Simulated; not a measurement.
**Al3Sc: energy against volume**

Al3Sc (L1_2, Pm-3m, 16.395 Å³/atom at rest, cube axes along x, y and z) under an equal strain ε along all three axes. LDA in a plane-wave DFT program (PAW, default set), 420 eV, 14×14×14 Γ-centred mesh, Fermi-Dirac smearing 0.10 eV; ions are relaxed within the symmetry of each cell.

Here V stands for volume and E for E less E0.

```csv
volume (Å³/atom),E less E0 (meV/atom),pressure (GPa)
14.964,?,?
15.526,14.86,5.85
15.812,6.41,3.75
16.102,1.51,1.80
16.395,0.00,0.00
16.692,1.68,-1.66
16.993,6.38,-3.20
17.297,13.93,-4.61
```

Question: Fit E against V with the third-order Birch-Murnaghan form, a cubic in V^(-2/3), and predict the withheld value at V = 14.964.

Answer: With u = V^(-2/3) - 0.155, the rows have u = 0.005679, 0.003736, 0.001824, -0.000050, -0.001893, -0.003707, -0.005485. Least squares gives E = -0.002 - 13.0·u + 461874·u² + 219466·u³. Residuals (row less fit): 0.000, 0.002, -0.002, 0.000, 0.004, -0.002, 0.001; standard error 0.003 (degrees of freedom: 3). Its minimum lies at u = 0.000014, so V0 = (0.155014)^(-3/2) = 16.38. There d²E/du² = 923800 and d³E/du³ = 1317000, so B0 = (4/9) × 16.38^(-7/3) × 923800 × 0.160218 = 96.5 GPa (the last factor turns the table's units into GPa). At the withheld row, u = 0.009678, so E = -0.002 - 13.0 × 0.009678 + 461874 × 0.009678² + 219466 × 0.009678³ = 43.332 meV/atom. The calculation gives 43.26 meV/atom, 0.072 meV/atom below the prediction (0.2 % of the range of E in the table). The row lies outside the fitted rows, so this is an extrapolation. The fitted rows scatter only by rounding.

In a metal these values are sensitive to mesh and smearing; energies are taken to zero smearing, stresses follow the free energy. Other structures, which can take over under pressure, weren't tried. Rows are the converged runs of the series near zero and its far end; series whose fitted rows scatter by over a few per cent of the range, as at a crossing or softening among them, aren't shown in this form.
